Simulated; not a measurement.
Consider a periodic stack without vacuum, fcc Al (0 0 1) on tetragonal PbTiO3 (1 0 0) (film strained to the substrate, faces as cut): substrate slab Pb12O30Ti9, film Al42, surface cells [[-2, 1], [-1, -1]] and [[-2, 1], [-3, -2]], film strained by -4.2 and +0.5 %, faces OPb/OPb and Al/Al as cut (like faces can put a slab off its formula). Its start:

```
CELL_PARAMETERS angstrom
      9.04478    -0.00001    -0.00931
      0.73165     6.08765    -0.02358
     -0.95841     2.60576    27.69972
ATOMIC_POSITIONS crystal
  Pb 0.99787 0.97496 0.05569
  Pb 0.66651 0.67186 0.05242
  Pb 0.36095 0.32444 0.05818
  O  0.73831 0.02250 0.06038
  O  0.40882 0.69507 0.06049
  O  0.07138 0.37208 0.05221
  Pb 0.03866 0.91959 0.19297
  Pb 0.70066 0.58496 0.19392
  Pb 0.37017 0.25227 0.19304
  Ti 0.70927 0.07951 0.12530
  Ti 0.37791 0.75053 0.12513
  Ti 0.04749 0.40770 0.12430
  O  0.58263 0.32222 0.12487
  O  0.25548 0.99728 0.12526
  O  0.93172 0.65492 0.12385
  O  0.76527 0.97379 0.19489
  O  0.42320 0.63612 0.19548
  O  0.09066 0.30807 0.19479
  O  0.91789 0.17214 0.12455
  O  0.57804 0.84407 0.12858
  O  0.24924 0.49574 0.12561
  Pb 0.05924 0.85486 0.33157
  Pb 0.72659 0.52056 0.33030
  Pb 0.39102 0.19409 0.33280
  Ti 0.73562 0.01293 0.26327
  Ti 0.39905 0.68344 0.26378
  Ti 0.06833 0.34654 0.26377
  O  0.61580 0.25715 0.26349
  O  0.27879 0.92693 0.26476
  O  0.94503 0.58674 0.26536
  O  0.77946 0.90682 0.33367
  O  0.45274 0.58500 0.33312
  O  0.11766 0.23597 0.33370
  O  0.94156 0.09988 0.26551
  O  0.60603 0.77326 0.26278
  O  0.26857 0.44502 0.26550
  Pb 0.08913 0.80921 0.47356
  Pb 0.76286 0.43128 0.46508
  Pb 0.40529 0.14427 0.46996
  Ti 0.75820 0.94137 0.40262
  Ti 0.42440 0.62856 0.40191
  Ti 0.08819 0.28273 0.40258
  O  0.63578 0.18337 0.40565
  O  0.31146 0.87960 0.40210
  O  0.95476 0.51700 0.40508
  O  0.80706 0.83073 0.47512
  O  0.46790 0.53845 0.47383
  O  0.14422 0.17191 0.46640
  O  0.95628 0.03904 0.40384
  O  0.63360 0.69852 0.40386
  O  0.29256 0.39828 0.40146
  Al 0.85980 0.99511 0.64954
  Al 0.57888 0.84471 0.64824
  Al 0.00581 0.56781 0.65276
  Al 0.29342 0.69986 0.65228
  Al 0.72085 0.43256 0.64914
  Al 0.43733 0.28332 0.64912
  Al 0.15057 0.13851 0.65175
  Al 0.05983 0.88669 0.58157
  Al 0.78068 0.81624 0.53932
  Al 0.21728 0.43966 0.57772
  Al 0.47644 0.57997 0.53725
  Al 0.91902 0.35196 0.57646
  Al 0.63697 0.17818 0.57739
  Al 0.35735 0.98310 0.57837
  Al 0.88477 0.93815 0.79851
  Al 0.60074 0.79370 0.79795
  Al 0.02718 0.50594 0.79815
  Al 0.31613 0.64936 0.79748
  Al 0.74087 0.36248 0.79753
  Al 0.45549 0.21649 0.79797
  Al 0.16986 0.07424 0.79832
  Al 0.09067 0.82263 0.72510
  Al 0.80515 0.67947 0.72426
  Al 0.23036 0.38989 0.72514
  Al 0.51722 0.53399 0.72402
  Al 0.94357 0.24620 0.72389
  Al 0.66028 0.10759 0.72300
  Al 0.37780 0.96666 0.72343
  Al 0.91054 0.85426 0.94459
  Al 0.61055 0.72644 0.94177
  Al 0.04262 0.44322 0.98811
  Al 0.30996 0.59142 0.94609
  Al 0.77950 0.29840 0.94829
  Al 0.48393 0.16528 0.94563
  Al 0.18839 0.04955 0.94582
  Al 0.10660 0.75888 0.87186
  Al 0.82398 0.61325 0.87145
  Al 0.25215 0.33886 0.87054
  Al 0.53639 0.47469 0.87057
  Al 0.96880 0.19468 0.87260
  Al 0.68275 0.04955 0.87184
  Al 0.39155 0.90514 0.87209
```

The start was prepared with a machine-learned potential and then six earlier steps of this same PBE relaxation, so it is already near the minimum. The result is one local minimum, with the in-plane cell held and forces under 0.04 eV/Å; the film can end far from its bulk form.

All values below come from PBE (plane waves to 420 eV, PAW). No spin–orbit coupling; the runs are not spin-polarised. Its k-point mesh 3×4×1, Fermi–Dirac width 0.05 eV.

Predict the relaxed interface.

The interface area, held from the start, is 55.1 Å². The period is 27.74 Å. The gap along the normal between the outermost atoms of the two sides (the Al layers there are buckled) at the two interfaces is 1.74 and 1.76 Å, the Al–Pb contacts across the interfaces within 1.22 times the sum of covalent radii is 3, mean 3.12 Å and the Al–O contacts across the interfaces within 1.22 times the sum of covalent radii is 3, mean 1.80 Å.
